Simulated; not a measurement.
# metastable polar orthorhombic ZrO2: the defect N on the O site + O vacancy

These are PBE, PAW (plane waves to 420 eV) values and carry that method's errors. Cell: 96 sites, 2×2×2 repeats of a cell of 12 atoms; final energies on a 2×2×2 shifted mesh. Sites at the start: the O(1) site; O(2) 2.56 Å away. Energies of charged states are corrected for periodic images (point charge plus alignment at distant sites). Dielectric constants: PBE linear response of the host. Finite-size and sampling errors can reach tenths of an eV here.  Spin–orbit coupling is left out. Each state is the lowest found from its start.

Formation energies E_f are given with the Fermi level at the valence-band maximum. Chemical conditions: Zr-rich (Δμ(O) = -5.09 eV, Δμ(N) = -3.46 eV, bounded by rock-salt ZrN; only phases computed here count, gases as isolated molecules at 0 K). Reference phases: N: N2 molecule in a box, O: O2 molecule in a box.

The name describes the start; the neighbours show where the atoms ended.

Charges with a result: +1, 0. Others weren't obtained, and one of them could lie lower, also by skipping a charge.

| charge | moment (μB) | point group | largest move off a lattice site (Å) | neighbours of the last N atom of the defect at the end (Å) | image correction with alignment (eV) | E_f, Zr-rich (eV) |
|---|---|---|---|---|---|---|
| +1 | not spin-polarised | C1 | 0.36 | Zr 2.07, Zr 2.11, Zr 2.11 | -0.02 | -0.36 |
| 0† | 1.0 | – | 0.15 | Zr 2.06, Zr 2.07, Zr 2.09 | 0.00 | 2.37 |

† Not settled in this cell, so no level is given: charge 0: carriers not clearly localised.

Point groups are those of the whole cell at tolerances of 0.03 and 0.1 Å ("near" where only the looser one holds); none is given for unsettled states.

Flagged in the runs: a host whose relaxation on this sampling wasn't shown to rest, a strain field that reaches the edge of the cell.

All states together cost about 2.5 core-hours (a rough figure).
